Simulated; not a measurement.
Starting geometry of a relaxation of a model of amorphous carbon (C$_{128}$), as a relaxation without the moments of this run left it. It is a model cell: composition and starting density were chosen by hand, and all elements were melted together.

```
C
1.0
   10.03968     0.08144    -0.11291
    0.08144     9.80082     0.12059
   -0.11291     0.12059    10.05362
C
128
Direct
  0.94209   0.47407   0.52873
  0.72374   0.97110   0.58077
  0.67616   0.70874   0.56747
  0.96525   0.75459   0.63169
  0.86426   0.66952   0.11516
  0.84210   0.42210   0.79779
  0.95960   0.81727   0.25271
  0.18928   0.77150   0.77849
  0.63211   0.48610   0.23591
  0.45594   0.78003   0.41205
  0.69583   0.87167   0.11263
  0.01540   0.34062   0.53138
  0.98674   0.15596   0.13376
  0.47825   0.15042   0.25315
  0.51442   0.25446   0.47557
  0.23666   0.16726   0.12749
  0.13007   0.41742   0.45422
  0.03543   0.15954   0.87457
  0.74750   0.74325   0.16705
  0.72715   0.23838   0.64566
  0.62686   0.26690   0.90352
  0.54748   0.71700   0.82260
  0.44012   0.81615   0.81339
  0.15664   0.66166   0.45332
  0.58175   0.22724   0.03155
  0.13512   0.78461   0.52393
  0.19228   0.55369   0.24679
  0.77782   0.29440   0.50990
  0.96784   0.47065   0.83376
  0.28623   0.49822   0.69083
  0.42931   0.88034   0.50937
  0.61292   0.44652   0.36732
  0.69160   0.54666   0.57903
  0.13244   0.83689   0.88516
  0.25774   0.26707   0.82146
  0.43688   0.20249   0.00937
  0.97175   0.22453   0.76379
  0.46755   0.95604   0.83123
  0.51423   0.59624   0.75000
  0.17249   0.16257   0.89870
  0.37789   0.60877   0.72484
  0.66738   0.91897   0.34163
  0.21553   0.76511   0.11307
  0.61187   0.22018   0.26949
  0.94541   0.86041   0.38024
  0.58702   0.79178   0.34190
  0.71446   0.05615   0.83182
  0.80991   0.45589   0.54067
  0.97230   0.40784   0.24206
  0.34356   0.39446   0.58774
  0.86240   0.60839   0.99057
  0.55647   0.59389   0.16855
  0.38470   0.92630   0.14630
  0.32767   0.73988   0.77021
  0.19162   0.23923   0.68750
  0.65494   0.73007   0.90551
  0.64358   0.27695   0.15127
  0.11750   0.05296   0.52314
  0.22821   0.50783   0.95262
  0.09945   0.44905   0.31031
  0.18606   0.92419   0.51593
  0.27038   0.37591   0.46898
  0.99880   0.86570   0.89981
  0.93755   0.93124   0.15722
  0.08593   0.54388   0.51946
  0.24062   0.64666   0.35186
  0.11694   0.21072   0.17412
  0.46133   0.57269   0.07597
  0.73218   0.50614   0.81872
  0.57683   0.69040   0.46040
  0.84337   0.19522   0.98932
  0.58412   0.34111   0.68483
  0.47611   0.33597   0.58174
  0.20861   0.12556   0.61542
  0.58475   0.99267   0.91584
  0.98147   0.10139   0.47197
  0.62422   0.70885   0.22691
  0.06422   0.31192   0.67862
  0.90299   0.01270   0.37808
  0.85344   0.37696   0.17242
  0.53036   0.28656   0.81040
  0.08184   0.32953   0.23509
  0.75584   0.20451   0.87517
  0.71372   0.07651   0.67231
  0.32684   0.80708   0.20067
  0.32344   0.30145   0.36137
  0.40140   0.21702   0.84982
  0.21507   0.84782   0.00317
  0.32474   0.93677   0.56625
  0.88370   0.85397   0.82112
  0.33296   0.34893   0.22380
  0.72065   0.39933   0.16703
  0.93271   0.04691   0.22678
  0.93101   0.95138   0.00279
  0.12033   0.64628   0.13315
  0.34221   0.52108   0.04750
  0.92594   0.23107   0.48904
  0.39724   0.07030   0.77550
  0.42417   0.20132   0.38202
  0.34639   0.73872   0.32339
  0.10777   0.71381   0.67383
  0.50578   0.01809   0.17021
  0.59570   0.54311   0.46245
  0.64292   0.95859   0.20103
  0.73415   0.81975   0.62154
  0.23524   0.08520   0.01114
  0.98270   0.69156   0.18029
  0.85438   0.79476   0.70343
  0.29856   0.96043   0.03311
  0.62406   0.49511   0.71530
  0.22365   0.42479   0.82698
  0.64266   0.29236   0.40448
  0.82841   0.27347   0.76000
  0.98671   0.79478   0.50324
  0.98114   0.55128   0.94360
  0.32228   0.04914   0.65814
  0.88324   0.25969   0.09784
  0.74973   0.98314   0.43064
  0.08570   0.44289   0.75659
  0.13756   0.55636   0.65925
  0.37189   0.22652   0.14618
  0.96009   0.10111   0.99060
  0.53224   0.08231   0.03156
  0.74665   0.61513   0.90784
  0.79844   0.93519   0.90471
  0.67463   0.87007   0.96659
  0.11210   0.56453   0.00449
  0.29560   0.47396   0.17881
```

Level of theory: PBE, scalar-relativistic without spin-orbit coupling (plane waves to 420 eV, PAW). Sampling: one k-point at (1/4, 1/4, 1/4); Fermi-Dirac width 0.01 eV; collinear spin, started from moments on atoms (at the end a net moment of 0.0 μB, with unpaired spins of both signs, a broken-symmetry state; no other order was tried). The cell may change its shape at fixed volume.

Neighbours within C-C 1.82 Å count as bonded.

### Question
What does the relaxation do?

### Answer
The energy falls by 7 meV/atom in 16 steps, and the largest force component goes from 0.18 to 0.022 eV/Å. Self-consistency was reached. Stress components of up to 7.0 GPa stay. Mean coordination at one set of cut-offs (metal atoms count anions alone where O, N, F or Cl are present): C 3.30 to 3.31.

### Question
Which 12 atoms move most, and how (Å, apart from the cell's own change and a common shift)?

### Answer

| atom | dx | dy | dz |
|---|---|---|---|
| C77 | 0.18 | -0.34 | 0.09 |
| C9 | 0.09 | 0.30 | 0.11 |
| C46 | 0.12 | -0.18 | 0.04 |
| C92 | 0.01 | 0.16 | 0.08 |
| C57 | -0.05 | 0.17 | 0.02 |
| C52 | -0.10 | -0.01 | -0.15 |
| C104 | -0.06 | -0.15 | 0.01 |
| C68 | -0.05 | -0.07 | -0.10 |
| C42 | 0.04 | -0.13 | -0.01 |
| C44 | -0.04 | 0.12 | -0.02 |
| C11 | -0.05 | -0.10 | -0.03 |
| C31 | 0.02 | 0.04 | -0.10 |
